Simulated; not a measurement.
Al on the 1x1 (100) surface of rock-salt ZrN (cut with top plane N + Zr), one in a 2x2 cell, energies for each (42.2 Å²). Energies are against an atom of fcc Al, without zero-point or thermal terms; each row is named by its start.

All values below come from PBE (plane waves to 420 eV, PAW).

Set-up: 33 atoms, 7.0 Å thick at the start under the adsorbate (thin: gaps and levels are the slab's own); mesh 5x5x1; 0.1 eV smearing; dipole correction on; 16 atoms held, the rest relaxed; each run with such symmetry as its start has; no spin, no spin-orbit, no U, no dispersion correction.

A negative adsorption energy means that the adsorbate is more stable on the surface than in its reference. Starts that drift may end in the same place. Heights count from the host atoms within 0.3 Å of the top one.

| starting site | E_ads (eV) | height (Å) | nearest host atom (Å) | bonded to | Δ work function (eV) | lateral drift (Å) |
|---|---|---|---|---|---|---|
| top N | 0.42 | 1.90 | N 1.98 | N + 4 Zr | 1.80 | 0.0 |
| top Zr | 2.45 | 3.00 | Zr 2.97 | Zr | 1.37 | 0.0 |
| hollow N-N-Zr-Zr | 1.64 | 2.22 | N 2.70 | 2 Zr | 1.31 | 0.0 |
| bridge N-Zr (span 2.3 Å) | 0.42 | 1.90 | N 1.98 | N + 4 Zr | 1.80 | 1.1 |
